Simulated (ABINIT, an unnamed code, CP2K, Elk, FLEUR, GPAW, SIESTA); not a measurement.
**One structure in several programs: Li3Rh (Fm-3m, 4 atoms in the cell)**

Self-consistent single point.

```
Li3Rh
1.0
    0.00000     2.98141     2.98141
    2.98141     0.00000     2.98141
    2.98141     2.98141     0.00000
Li Rh
3 1
Cartesian
  1.49070   1.49070   1.49070
  4.47211   4.47211   4.47211
  2.98141   2.98141   2.98141
  0.00000   0.00000   0.00000
```

Shared settings, as the unnamed code writes them: kpoints.mp_grid.grid = 5 5 5; scf.occupations.method = fermi_dirac; scf.occupations.width = 0.0073 Ry. Potentials and cutoffs stand in the table.

```csv
code,model,pressure (GPa),gap on the mesh (eV),cutoff
ABINIT,"LDA (PW92), norm-conserving pseudopotentials (PseudoDojo nc-sr-04 LDA standard)",-3.13,0.660,44 Ha
GPAW,"LDA (Perdew-Wang 92), GPAW PAW datasets LDA (gpaw-data 1.0.1)",-2.21,0.654,600 eV
Elk,"LDA (PW92), all-electron FP-LAPW, Elk's shipped species files, APW+lo basis with extra local orbitals",–,0.658,rgkmax 8
unnamed code,"LDA (PW92), PAW files made with PBE",-3.15,0.658,default
SIESTA,"LDA PW92, numerical atomic orbitals DZP, PseudoDojo LDA standard norm-conserving potentials (rewritten from UPF to PSML)",-3.33,0.623,grid 400 Ry
CP2K,"LDA (Pade form), GPW, DZVP-MOLOPT-SR-GTH basis, GTH-PADE potentials (GTH_POTENTIALS)",-2.62,0.638,grid 500 Ry
FLEUR,"LDA (Perdew-Zunger), all-electron FLAPW (FLEUR), scalar-relativistic valence",–,0.656,Kmax 3.6 1/bohr
```

A dash marks a value that a program does not give, or that is left out as unsure.

Gaps are read on the 5 5 5 mesh, which leaves out zone-boundary points such as X and L. They are only upper bounds on the true gap and do not show that Li3Rh is a semiconductor: it may well be a metal whose band crossings fall between the mesh points.

The spread over the programs that give each value: pressure within 1.12 GPa; gap on the mesh within 0.037 eV.

SIESTA and CP2K use small atom-centred bases, whose incompleteness enters pressures, forces and empty levels differently from a plane-wave cutoff. Elk and FLEUR treat all electrons, but the usual bases taken here (sphere radii, linearisation, local orbitals, empty states) were not tested for convergence, so the values are no reference for the others. The unnamed code's pressure is given at a fixed set of plane waves, as the other plane-wave codes print theirs.

The starting cell comes from a database of computed structures (which also holds hypothetical and non-ambient phases and stackings), without a prior relaxation at this level.

Keys are those of the unnamed code.
